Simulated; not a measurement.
Pt (P6₃/mmc, No. 194; start mp-2647022; another form than the element's usual one) was calculated with LDA (plane waves, PAW).

Input file:

Input:
```yaml
crystal:
  lattice:
    - [2.6927678177, 0.0, 0.0]
    - [-1.3463839088, 2.3320053366, 0.0]
    - [0.0, 0.0, 4.6364577847]
  atoms:
    - { symbol: Pt, position: [0.6666666667, 0.3333333333, 0.75] }
    - { symbol: Pt, position: [0.3333333333, 0.6666666667, 0.25] }
basis:
  ecutwfc: 520
  ecutrho_ratio: 4
  xc_grid: 2
kpoints:
  mp_grid: { grid: [24, 24, 12] }
hamiltonian:
  xc: lda
  dispersion: none
  pseudopotentials: { kind: paw }
scf:
  occupations: { method: fermi_dirac, width: 0.05 }
output:
  forces: true
  stress: true
  eigenvalues: true
relax:
  f_tol: 0.004
  escape_saddle: false
  max_steps: 80
  cell: { stress_tol: 0.02, fix: [volume] }
```

Output (set-up and result lines):

```
Relaxation: its limit of steps is 80 (relax.max_steps)
Crystal: 2 atoms, lattice volume = 29.115 Å³
Basis set: ecut = 520 eV, 749 PW (Γ), exchange–correlation on 48×48×72 points (8 copies of the dense FFT grid, shifted against one another)
Bands: 22, of which v1, the nominal top of the filled ones, is band 18 counted from 1 (17 counted from 0)
Symmetry: 24 space group operations
Space group: P63/mmc (ITA 194), of the structure as read, at distance tolerance 3.1e-5 Å
k-points: 427 of 6912
Functional: x = slater, c = lda
SCF iter   1: F=—  HF=-24489.852214 eV  |F-HF|=—  |Δ(HF+E_count)|=         —  Δρ=9.45e-3  dr2=1.12e-2
SCF iter   2: F=—  HF=-24489.851599 eV  |F-HF|=—  |Δ(HF+E_count)|=   6.15e-4  Δρ=4.71e-3  dr2=2.76e-3
  ...
SCF 1 converged in 6 iterations: F = -24489.850945 eV  dr2 = 4.07e-9
Crystal: 2 atoms, lattice volume = 29.115 Å³
Initial density: handed on by an earlier stage of this run
SCF 2 converged in 6 iterations: F = -24489.851068 eV  dr2 = 1.12e-11
Crystal: 2 atoms, lattice volume = 29.115 Å³
SCF 3 converged in 6 iterations: F = -24489.851072 eV  dr2 = 2.32e-13
Crystal: 2 atoms, lattice volume = 29.115 Å³
SCF iter   6: F=-24489.851071 eV  HF=-24489.851071 eV  |F-HF|=3.64e-12  |Δ(HF+E_count)|=    0.00e0  Δρ=2.36e-9  dr2=1.51e-15
SCF iter   7: F=-24489.851071 eV  HF=-24489.851071 eV  |F-HF|=7.28e-12  |Δ(HF+E_count)|=  7.28e-12  Δρ=7.50e-10  dr2=1.73e-16
SCF 4 converged in 7 iterations: F = -24489.851071 eV  dr2 = 1.73e-16
SCF converged after 7 iterations
Free energy (F): -24489.851071 eV
Internal energy: -24489.821653 eV  (E = F + TS)
E sigma→0 (E₀):  -24489.836362 eV
Fermi energy:    24.126726 eV
--- Forces (eV/Å), atoms counted from 1 ---
  atom   1  Pt     0.00000000     0.00000000     0.00000000
  atom   2  Pt    -0.00000000    -0.00000000     0.00000000
--- Stress (GPa, compression-positive) ---
        6.364718      -0.000000       0.000000
        0.000000       6.364718       0.000000
        0.000000       0.000000       6.365113
  P = ⅓ Tr σ = 6.3648 GPa (63.648 kbar)
```

The cell is one volume of an energy–volume scan, off the minimum.

The PAW data were made under PBE.

Note: the relaxation could not lower the start's symmetry, so the cell can be a saddle point above a distorted one.

A start named mp-… is a Materials Project structure, which can be a computed phase never made.
